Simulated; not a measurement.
# NaNbO3: O → Se

The parent structure is NaNbO$_{3}$ in the cubic perovskite structure (space group Pm-3m, No. 221; a = 3.948 Å; a model cell).

The change: every O is replaced by Se; the structure is relaxed again.

Calculations: r2SCAN, no spin-orbit coupling. k-mesh 9×9×9 (Γ-centred); smearing 0.05 eV (Fermi–Dirac), for the changed cell.

The volume per atom increases by 13.80 Å³ (12.31 Å³ → 26.11 Å³) and the density grows by 0.07 g/cm³, from 4.42 g/cm³ to 4.49 g/cm³. The lattice parameter a grows by 1.125 Å to 5.073 Å and the space group stays Pm-3m (No. 221). The shortest interatomic distance rises by 0.562 Å to 2.536 Å and the band gap changes from 2.09 eV to zero.

Final structure:

```yaml
crystal:
  lattice:
    - [5.07287, 0.00000, 0.00000]
    - [0.00000, 5.07287, 0.00000]
    - [0.00000, 0.00000, 5.07287]
  atoms:
    - { symbol: Na, position: [0.00000, 0.00000, 0.00000] }
    - { symbol: Nb, position: [0.50000, 0.50000, 0.50000] }
    - { symbol: Se, position: [0.00000, 0.50000, 0.50000] }
    - { symbol: Se, position: [0.50000, 0.50000, 0.00000] }
    - { symbol: Se, position: [0.50000, 0.00000, 0.50000] }
```

Stability against distortions was not tested. As relaxed here, NaNbSe3 is a hypothetical phase, not in the database extracts checked. The final runs are not spin-polarised. Many cubic perovskites are stable only at high temperature; tilts and polar distortions were not tested. NaNbSe3 has a high density of states at the Fermi level and may be magnetic at this level.
